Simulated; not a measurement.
```
CELL_PARAMETERS angstrom
      4.21475     0.00000     0.00000
      0.00000     5.95575     0.00000
      0.00000     0.00000    29.54081
ATOMIC_POSITIONS crystal
  Zn 0.00000 0.01470 0.00113
  Se 0.50000 0.25050 0.00020
  Zn 0.50000 0.51231 0.06667
  Se 0.00000 0.75264 0.06717
  Zn 0.00000 0.01090 0.13404
  Se 0.50000 0.25315 0.13368
  Zn 0.50000 0.51015 0.20084
  Se 0.00000 0.75259 0.20084
  Zn 0.00000 0.01090 0.26763
  Se 0.50000 0.25315 0.26800
  Zn 0.50000 0.51231 0.33501
  Se 0.00000 0.75264 0.33451
  Zn 0.00000 0.01470 0.40054
  Se 0.50000 0.25050 0.40147
  Zn 0.50000 0.48408 0.47142
  Te 0.00000 0.75005 0.47321
  Zn 0.00000 0.98657 0.54931
  Te 0.50000 0.24947 0.54843
  Zn 0.50000 0.48701 0.62460
  Te 0.00000 0.74862 0.62506
  Zn 0.00000 0.98792 0.70084
  Te 0.50000 0.24933 0.70084
  Zn 0.50000 0.48701 0.77708
  Te 0.00000 0.74862 0.77662
  Zn 0.00000 0.98657 0.85237
  Te 0.50000 0.24947 0.85325
  Zn 0.50000 0.48408 0.93026
  Te 0.00000 0.75005 0.92847
```

Computed with PBE (plane waves to 420 eV, PAW). Spin–orbit coupling is left out; with elements this heavy it can move edges by tenths of an eV. Its k-point mesh 6×4×1, Fermi–Dirac width 0.01 eV.

Question: This cell holds two materials in layers. Name them, and give its gap.

Answer: A (110) superlattice of 7 layers of ZnSe and 7 of ZnTe (both in the zinc blende type), in-plane lattice that of InP; the cell holds Zn14Se7Te7.
- PBE gap of the superlattice over the mesh and listed points off it: 0.43 eV
